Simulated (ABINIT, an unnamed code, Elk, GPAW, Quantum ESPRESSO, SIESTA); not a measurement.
Code comparison for ZnO (P6_3mc, 4 atoms in the cell)

Self-consistent single point.

```
ZnO
1.0
    3.16451     0.00000     0.00000
   -1.58225     2.74055     0.00000
    0.00000     0.00000     5.10456
Zn O
2 2
Direct
  0.66667   0.33333   0.50059
  0.33333   0.66667   0.00059
  0.66667   0.33333   0.87972
  0.33333   0.66667   0.37972
```

All programs got the same cell, k-point mesh and kind of occupations (some realise fixed ones as a very narrow smearing) (in the unnamed code's words: kpoints.mp_grid.grid = 10 10 5; scf.occupations.method = fixed); potentials, basis and cutoffs are each program's usual ones.

| code | model | pressure (GPa) | gap on the mesh (eV) | k-points | cutoff |
|---|---|---|---|---|---|
| unnamed code | PBE, default PAW files | 16.85 | 0.896 | 42 | 420 eV |
| GPAW | PBE, GPAW PAW datasets PBE (gpaw-data 1.0.1) | – | 0.887 | 42 | 950 eV |
| SIESTA | GGA PBE, numerical atomic orbitals DZP, PseudoDojo PBE standard norm-conserving potentials (rewritten from UPF to PSML) | 11.84 | 1.250 | 260 | grid 350 Ry |
| ABINIT | PBE, PAW (JTH v2.0 PBE PAW) | 16.89 | 0.890 | 42 | 816 eV |
| Quantum ESPRESSO | PBE, PSlibrary PAW (PBE) pseudopotentials | 16.38 | 0.875 | 42 | 55 Ry |
| Elk | PBE, all-electron FP-LAPW, Elk's shipped species files, LAPW+lo basis | – | 0.899 | 70 | rgkmax 8 |

A dash marks a value that a program does not give, or that is left out as unsure.

Gaps are read on the mesh.

The spread over the programs that give each value: pressure within 5.05 GPa; gap on the mesh within 0.375 eV.

The starting cell comes from a database of computed structures (which also holds hypothetical and non-ambient phases and stackings), without a prior relaxation at this level. Its lattice was rescaled by a random factor within 2.5 % of one. On the unnamed code's run: In the base run, with a pressure of about 18 GPa the cell is away from its equilibrium volume at this level.

Question: Why do the programs differ, and what cannot be compared?

Answer: Differences of this kind can come from the potentials, where these differ, and from what each basis and cutoff leave unconverged. The valence holds different numbers of electrons (unnamed code 36, GPAW 36, SIESTA 52, ABINIT 36, Quantum ESPRESSO 36). The zero of total energies and Fermi levels follows the potentials and each program's conventions, so they are not compared here. SIESTA uses small atom-centred bases, whose incompleteness enters pressures, forces and empty levels differently from a plane-wave cutoff. Elk treats all electrons, but the usual bases taken here (sphere radii, linearisation, local orbitals, empty states) were not tested for convergence, so the values are no reference for the others. The unnamed code's pressure is given at a fixed set of plane waves, as the other plane-wave codes print theirs; with its correction for the finite basis it is 17.63 GPa (the shift of 0.78 GPa shows how far the cutoff is from converged). The pressure of GPAW is left out: its cutoff lies under the one at which its stress was checked. The programs reduce the same mesh by symmetry to different extents, which changes the work and not the result. In the pressure, SIESTA (by 5.01) lies more than 1 GPa from the median of the plane-wave programs. In the gap, SIESTA (by 0.361) lies more than 0.12 eV from the median of the plane-wave programs.

Left out of this page: CP2K (unsound by tests on forces, stress, charge or solver warnings); FLEUR (with a known weakness of the program).

Keys are those of the unnamed code.
